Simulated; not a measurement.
Subject: the energy of configuration A over configuration B. The value is E(A) − E(B).

Cell A: a slab of TiO2 (rutile, P4₂/mnm) cut along (110), 27 atoms, rectangular cell of 2.96 × 6.57 Å (19.5 Å²), symmetry Pmm2 within 0.02 Å, 14.0 Å thick under 16 Å of vacuum, in-plane vectors held at the crystal's; planes from bottom to top: O | Ti2O2 | O × 2 | Ti2O2 | O × 2 | Ti2O2 | O × 2 | Ti2O2 | O × 2 | H2, its two faces unlike (dipole correction applied); added, foreign or displaced atoms, above the top plane: two times H bound to 1 O at 0.97 Å; spin state with PBE: run without spin, k-point mesh 7×4×1.
```
CELL_PARAMETERS angstrom
      2.96367     0.00000     0.00000
      0.00000     6.56698     0.00000
      0.00000     0.00000    29.96016
ATOMIC_POSITIONS crystal
  Ti 0.00000 0.25000 0.31542
  Ti 0.50000 0.75000 0.29904
  O  0.00000 0.75000 0.34957
  O  0.50000 0.06168 0.30324
  O  0.00000 0.75000 0.26354
  O  0.50000 0.43832 0.30324
  Ti 0.00000 0.75000 0.41021
  Ti 0.50000 0.25000 0.42389
  O  0.00000 0.25000 0.46179
  O  0.50000 0.55372 0.41786
  O  0.00000 0.25000 0.37545
  O  0.50000 0.94628 0.41786
  Ti 0.00000 0.25000 0.53856
  Ti 0.50000 0.75000 0.52584
  O  0.00000 0.75000 0.57383
  O  0.50000 0.05499 0.53131
  O  0.00000 0.75000 0.48769
  O  0.50000 0.44501 0.53131
  Ti 0.00000 0.75000 0.63467
  Ti 0.50000 0.25000 0.64859
  O  0.00000 0.25000 0.68620
  O  0.50000 0.55686 0.64327
  O  0.00000 0.25000 0.59973
  O  0.50000 0.94314 0.64327
  O  0.00000 0.75000 0.71235
  H  0.00000 0.87188 0.73049
  H  0.00000 0.62812 0.73049
```

Cell B: a slab of TiO2 (rutile, P4₂/mnm) cut along (110), 27 atoms, rectangular cell of 2.96 × 6.57 Å (19.5 Å²), symmetry Pm within 0.02 Å, 13.5 Å thick under 16 Å of vacuum, in-plane vectors held at the crystal's; planes from bottom to top: O | Ti2O2 | O × 2 | Ti2O2 | O × 2 | Ti2O2 | O × 2 | Ti2O2 | O | H2O, its two faces unlike (dipole correction applied); added, foreign or displaced atoms, above the top plane: H bound to 1 O at 0.98 Å; H bound to 1 O at 0.96 Å; spin state with PBE: run without spin, k-point mesh 7×4×1.
```
CELL_PARAMETERS angstrom
      2.96367     0.00000     0.00000
      0.00000     6.56698     0.00000
      0.00000     0.00000    29.81699
ATOMIC_POSITIONS crystal
  Ti 0.99552 0.25000 0.31757
  Ti 0.49974 0.75000 0.30427
  O  0.99181 0.75000 0.35447
  O  0.49538 0.06307 0.30615
  O  0.99651 0.75000 0.26835
  O  0.49538 0.43693 0.30615
  Ti 0.00069 0.75000 0.41693
  Ti 0.49804 0.25000 0.42497
  O  0.99577 0.25000 0.46507
  O  0.49278 0.55004 0.42113
  O  0.99468 0.25000 0.37854
  O  0.49278 0.94996 0.42113
  Ti 0.03135 0.25000 0.53339
  Ti 0.54733 0.75000 0.53173
  O  0.99012 0.75000 0.57512
  O  0.49343 0.05816 0.53284
  O  0.98871 0.75000 0.48827
  O  0.49343 0.44184 0.53284
  Ti 0.96461 0.75000 0.64554
  Ti 0.49514 0.25000 0.64160
  O  0.99219 0.25000 0.68738
  O  0.48889 0.55069 0.64244
  O  0.99318 0.25000 0.60167
  O  0.48889 0.94931 0.64244
  O  0.99206 0.75000 0.70856
  H  0.29736 0.75000 0.72118
  H  0.99103 0.25000 0.71973
```

All numbers come from an electronic-structure code, plane waves with PAW, its PAW set soft_1, cutoff 420 eV, 500 eV for r2SCAN. The structures are at rest with PBE, within the held lattices; other levels are single points on them. HSE06 runs on coarser k-point meshes, mended by the PBE difference between the two meshes. Neutral cells; Fermi-Dirac smearing of at most 0.05 eV in the solids, energies taken to zero width. The lattices are those relaxed with PBE, so at other levels the solids can be strained, which adds to the spread. Larger cells are relaxed from a start prepared with the learned potential CHGNet, on a coarser mesh till forces fall under 0.03 eV/Å, which some starts already meet. A dispersion term (D3(BJ), or D4 for r2SCAN) was computed beside these levels and is taken off wherever the name lacks it. Space groups of crystals are read within 0.01 Å. Static lattices, no vibrational contributions. Cells are local rest points, mostly with their start's symmetry. Values are for these cell sizes. Cell A has symmetry Pmm2 within 0.02 Å and got no random move, so less symmetric positions, which may lie lower, weren't tried. Cell B has symmetry Pm within 0.02 Å and got no random move, so less symmetric positions, which may lie lower, weren't tried.

**Question.** Give the value at the level PBE.

**Answer.** -0.39 eV for A less B, so A lies lower.

**Question.** List the value at the remaining levels and say how far they part.

**Answer.** 
```
Functional  value (eV)  less PBE
----------  ----------  --------
r2SCAN           -0.29      0.10
HSE06            -0.30      0.09
```

The levels shown span 0.10 eV, from PBE (-0.39) to r2SCAN (-0.29).
